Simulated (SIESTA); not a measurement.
## Short convergence ladders for LaAlO3 (P4mm, 5 atoms in the cell)

```yaml
crystal:
  lattice:
    - [3.82905, 0.00000, 0.00000]
    - [0.00000, 3.82905, 0.00000]
    - [0.00000, 0.00000, 3.82905]
  atoms:
    - { symbol: La, position: [0.00000, 0.00000, 0.01306] }
    - { symbol: Al, position: [0.50000, 0.50000, 0.50000] }
    - { symbol: O, position: [0.50000, 0.00000, 0.50000] }
    - { symbol: O, position: [0.00000, 0.50000, 0.50000] }
    - { symbol: O, position: [0.50000, 0.50000, 0.00000] }
```

Base method: GGA PBE, numerical atomic orbitals DZP, PseudoDojo PBE standard norm-conserving potentials (rewritten from UPF to PSML) in SIESTA.

Base settings: XC.functional = GGA; XC.authors = PBE; potentials = PseudoDojo PBE standard; PAO.BasisSize = DZP; PAO.EnergyShift = 0.005 Ry; MeshCutoff = 300 Ry; kgrid.MonkhorstPack = 3 3 3; OccupationFunction = FD; ElectronicTemperature = 0.02 eV; MaxSCFIterations = 150.

Core times come from one kind of shared machine, to one figure; runs under 30 s give none.

**The cutoff of the real-space grid**

The second cell is the first with its lattice scaled by 0.98.

The k-mesh stays at the base's, so the ladder's end is converged at best in this setting alone.

Only quantities that move along the ladder and can be compared are tabulated; the gap is left out on so coarse a mesh.

| MeshCutoff | free energy less the last step's (meV/atom) | energy of the compressed cell less the first (meV/atom) | pressure (GPa) | largest difference of a force vector from the last step's (eV/Å) | core time / last (rough) |
|---|---|---|---|---|---|
| 105 Ry (109 Ry used) | 4.20 | 32.11 | 1.35 | 0.017 | – |
| 165 Ry (170 Ry used) | 5.89 | 27.77 | 0.63 | 0.024 | 0.3 |
| 300 Ry (302 Ry used) | 1.17 | 28.99 | 0.47 | 0.001 | 0.2 |
| 720 Ry (772 Ry used) | 0.00 | 28.95 | 0.70 | 0.000 | 1 |

Coarsest MeshCutoff that holds the energy of the compressed cell less the first within 2 meV/atom of the last step, with all finer ones: 165 Ry (170 Ry used), at about 0.3 of the last step's time; the step before is off by 3.2 meV/atom.

Coarsest MeshCutoff that holds the free energy within 5 meV/atom of the last step, with all finer ones: 300 Ry (302 Ry used), at about 0.2 of the last step's time; the step before is off by 5.9 meV/atom.

Coarsest MeshCutoff that holds the pressure within 0.5 GPa of the last step, with all finer ones: 165 Ry (170 Ry used), at about 0.3 of the last step's time; the step before is off by 0.66 GPa.

**The cutoff of the real-space grid at other steps, with the same potential files**

The second cell is the first with its lattice scaled by 0.98.

The k-mesh stays at the base's, so the ladder's end is converged at best in this setting alone.

Only quantities that move along the ladder and can be compared are tabulated; the gap is left out on so coarse a mesh.

```csv
MeshCutoff,free energy less the last step's (meV/atom),energy of the compressed cell less the first (meV/atom),pressure (GPa),largest difference of a force vector from the last step's (eV/Å),core time / last (rough)
135 Ry (170 Ry used),5.83,27.77,0.63,0.012,–
210 Ry (244 Ry used),1.90,29.00,0.81,0.009,0.4
450 Ry (471 Ry used),0.16,29.01,0.74,0.009,0.9
600 Ry (679 Ry used),0.00,28.98,0.81,0.000,1
```

Coarsest MeshCutoff that holds the energy of the compressed cell less the first within 0.2 meV/atom of the last step, with all finer ones: 210 Ry (244 Ry used), at about 0.4 of the last step's time; the step before is off by 1.2 meV/atom.

Coarsest MeshCutoff that holds the pressure within 0.1 GPa: not settled: the last two steps still differ by 0.07 GPa, over half the tolerance, so the ladder does not show it.

Coarsest MeshCutoff that holds the forces within 0.01 eV/Å: not settled: the last two steps still differ by 0.009 eV/Å, over half the tolerance, so the ladder does not show it.

The energy difference between the two cells stays within 1 meV/atom of the last step's from 210 Ry on, the total only from 450 Ry on: much of the error is common to both cells and cancels.

**The relaxed cell against the cutoff**

On LaAlO₃ (Pm-3m, 5 atoms in the cell): atoms on their sites.

In this ladder: MD.TypeOfRun = FIRE; MD.Steps = 40; MD.MaxForceTol = 0.02 eV/Ang; MD.VariableCell = true; MD.MaxStressTol = 0.05 GPa.

The k-mesh stays at the base's, so the ladder's end is converged at best in this setting alone.

Only quantities that move along the ladder and can be compared are tabulated.

| MeshCutoff | relaxed volume (Å³/atom) | relaxation steps | core time / last (rough) |
|---|---|---|---|
| 150 Ry (169 Ry used) | 11.274 | 5 | 0.2 |
| 210 Ry (244 Ry used) | 11.274 | 8 | 0.6 |
| 300 Ry (301 Ry used) | 11.254 | 5 | 0.3 |
| 360 Ry (433 Ry used) | 11.270 | 11 | 1 |

Coarsest MeshCutoff that holds the relaxed volume within 0.011 Å³/atom: not settled: the last two steps still differ by 0.016 Å³/atom, over half the tolerance, so the ladder does not show it.

On the base run: the starting cell has typed, rounded lattice constants, without a prior relaxation at this level. Its lattice was rescaled by up to half a per cent. One atom was moved a little off its site on purpose. Values carry the incompleteness of an atom-centred basis.

Left out of this page: 1 run of the series outside the window shown, repeating another row's setting, or not comparable.
